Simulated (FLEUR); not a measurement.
FLEUR run on Mo3Os (Pm-3n, 8 atoms in the cell): self-consistent single point.

Method: LDA (Vosko-Wilk-Nusair), all-electron FLAPW (FLEUR), scalar-relativistic valence with spin-orbit coupling in second variation run with FLEUR.

```
CELL_PARAMETERS angstrom
      4.97629     0.00000     0.00000
      0.00000     4.97629     0.00000
      0.00000     0.00000     4.97629
ATOMIC_POSITIONS crystal
  Mo 0.25000 0.00000 0.50000
  Mo 0.75000 0.00000 0.50000
  Mo 0.50000 0.75000 0.00000
  Mo 0.50000 0.25000 0.00000
  Mo 0.00000 0.50000 0.75000
  Mo 0.00000 0.50000 0.25000
  Os 0.00000 0.00000 0.00000
  Os 0.50000 0.50000 0.50000
```

Reference input (self-consistent single point, DFT, LDA (Vosko-Wilk-Nusair), all-electron FLAPW (FLEUR), scalar-relativistic valence): Kmax = 3.8 1/bohr; GmaxXC = 13.3 1/bohr; xcFunctional = vwn; jspins = 1; l_soc = F; mode = gauss; fermiSmearingEnergy = 0.00734986 Htr; mesh (inpgen div1-3) = 5 5 5; inpgen gamma flag = false; Gmax = 13.3 1/bohr; numbands = 0; maxIterBroyd = 15. This run's input differs from it in these lines:

```diff
@@ -22,2 +22,3 @@
 &kpt div1=5 div2=5 div3=5 /
+&soc 0.0 0.0 /
 &end /
@@ -35,5 +36,5 @@
       <magnetism jspins="1"/>
-      <soc l_soc="F" theta="0.0" phi="0.0" spav="F"/>
+      <soc l_soc="T" theta="0.0" phi="0.0" spav="F"/>
       <expertModes spex="0" secvar="F"/>
-      <geometryOptimization l_f="T" forcealpha="1.0" forcemix="BFGS" epsdisp="0.00001" epsforce="0.00001"/>
+      <geometryOptimization l_f="F" forcealpha="1.0" forcemix="BFGS" epsdisp="0.00001" epsforce="0.00001"/>
       <ldaU l_linMix="F" mixParam="0.05" spinf="1.0"/>
@@ -90,2 +91,5 @@
          <relPos label="                   4">1.000/2.000 1.000/4.000 .0000000000</relPos>
+         <force calculate="T" relaxXYZ="TTT"/>
+      </atomGroup>
+      <atomGroup species="Molybdenum (Mo)">
          <relPos label="                   5">.0000000000 1.000/2.000 -1.000/4.000</relPos>
```

The program printed (abridged):

```
 Iteration:     1   Distance:      20.01126129 me/bohr^3
 Iteration:     2   Distance:      17.27684836 me/bohr^3
 Iteration:     3   Distance:      11.51652453 me/bohr^3
 Iteration:     4   Distance:       8.48457303 me/bohr^3
 Iteration:     5   Distance:       4.93078048 me/bohr^3
   [... 13 lines left out ...]
 Iteration:    19   Distance:       0.00002609 me/bohr^3
 Iteration:    20   Distance:       0.00002196 me/bohr^3
 Iteration:    21   Distance:       0.00001163 me/bohr^3
 Iteration:    22   Distance:       0.00000618 me/bohr^3
 Run finished successfully
 Stop message:
   all done

[file out, last iteration]
             iter=     22
[...]
          total density-effective poten   -9.9899893780E+04
          total charge density-energy d   -1.3808589435E+03
 Updated energy parameters for spin:           1
[...]
 fermi energy and band-weighting factors:
   [... 40 lines left out ...]

[...]
FERMIE:
          first approx. to ef    (T=0)  :   0.582759 htr   (energy of the highest occ. eigenvalue)
          number of occ. states  (T=0)  :       2358
          first approx. to seigv (T=0)  : -68.136765 htr
          sum of weights of occ. states : 112.048000
          sum of semicore charge        :   0.000000 e
          fermi energy=   0.58332 har   work function= -15.87293 ev
          number of valence electrons= 224.00000
     band-weighting factor for spin=    1
     k-point=    1
   [... 19 lines left out ...]
     k-point=    2
   [... 19 lines left out ...]
     k-point=    3
   [... 19 lines left out ...]
     k-point=    4
   [... 19 lines left out ...]
     k-point=    5
   [... 19 lines left out ...]
     k-point=    6
   [... 19 lines left out ...]
     k-point=    7
   [... 14 lines left out ...]
```

The run converged in 22 iterations. 

The starting cell comes from a database of computed structures (which also holds hypothetical and non-ambient phases and stackings), without a prior relaxation at this level. Values depend on the basis (sphere radii, cutoffs, local orbitals), which need not be converged.

Cost on one core of a shared machine: roughly 9 min.
